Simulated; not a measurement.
**Band offsets of CdS against ZnS**

Offsets in eV, CdS less ZnS, by the potential line-up in superlattices of n layers of ZnS and m of CdS; lattices are PBE's; HSE06 edges stand on the PBE line-up; where a layer carries a field, the mean of both interfaces. Materials are held in the type named, stable or not.

Methods: PBE (plane waves to 420 eV, PAW); HSE06 (plane waves to 420 eV, PAW). Geometries and values that name no level are of the first. Scalar-relativistic, without spin–orbit coupling; PBE gaps are too small against experiment. HSE06 ran on meshes of its own (6×6×4, 6×6×3, 5×3×3, 3×3×5); its edges and gaps are taken over the mesh and over extra points off it, mostly where PBE has its edges.

| type and plane | in-plane lattice | n/m | interfaces | ΔEv PBE | ΔEc PBE | ΔEv HSE06 | ΔEc HSE06 |
|---|---|---|---|---|---|---|---|
| (1) wurtzite (0001) | CdS -1 % | 6/6 | plain | +0.07 | -0.30 | +0.11 | -0.38 |
| (2) wurtzite (0001) | CdS -2 % | 6/6 | plain | +0.10 | -0.37 | +0.13 | -0.46 |
| (3) wurtzite (0001) | CdS +2 % | 6/6 | plain | +0.10 | -0.16 | +0.12 | -0.23 |
| (4) wurtzite (0001) | CdS +3 % | 6/6 | plain | +0.14 | -0.13 | +0.16 | -0.20 |
| (5) wurtzite (0001) | CdS | 6/6 | plain | +0.06 | -0.23 | +0.09 | -0.32 |
| (6) wurtzite (0001) | ZnS +1 % | 6/6 | plain | +0.36 | -0.96 | +0.44 | -1.09 |
| (7) wurtzite (0001) | ZnS | 6/6 | plain | +0.36 | [?] | +0.45 | [?] |
| (8) wurtzite (10-10) | CdS | 4/4 | plain | [?] | [?] | [?] | [?] |
| (9) wurtzite (10-10) | ZnS | 4/4 | plain | +0.34 | -0.86 | +0.42 | -0.98 |
| (10) wurtzite (11-20) | ZnS | 7/7 | plain | +0.03 | -0.95 | +0.11 | -1.07 |

### Question
What belongs in the gaps?

### Answer

- (8) wurtzite (10-10), ΔEv PBE: -0.15
- (8) wurtzite (10-10), ΔEc PBE: -0.19
- (8) wurtzite (10-10), ΔEv HSE06: -0.12
- (8) wurtzite (10-10), ΔEc HSE06: -0.26
- (7) wurtzite (0001), ΔEc PBE: -1.09
- (7) wurtzite (0001), ΔEc HSE06: -1.23
